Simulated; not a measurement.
The reference is BN in the zinc blende structure (space group F-43m, No. 216).

```
CELL_PARAMETERS angstrom
      0.00000     1.81234     1.81234
      1.81234     0.00000     1.81234
      1.81234     1.81234     0.00000
ATOMIC_POSITIONS crystal
  B  0.00000 0.00000 0.00000
  N  0.25000 0.25000 0.25000
```

Cartesian axes are those of the cell as printed.

Method: PBE, PAW, cutoff 420 eV, scalar-relativistic without spin-orbit coupling.

For the base:

The band gap is 4.46 eV. The pressure is 0.0 kbar. The valence-band top at Γ is 0.00, 0.00, 0.00 eV.

Now apply this change: uniaxial strain ε_zz = −1.00 %, all other strain components held at zero; the atoms relax in the strained cell.

**Question.** How does this affect the band gap?

**Answer.** The band gap shrinks by 0.17 eV to 4.29 eV.

**Question.** What does the calculation give for the pressure after the change?

**Answer.** The pressure (mean of the normal stresses, compression positive) goes from zero to 38.0 kbar.

**Question.** Predict the new valence-band top at Γ.

**Answer.** The valence-band top at Γ (three highest levels, from the VBM) changes from 0.00, 0.00, 0.00 eV to 0.00, -0.10, -0.10 eV.

Stability against distortions was not tested.
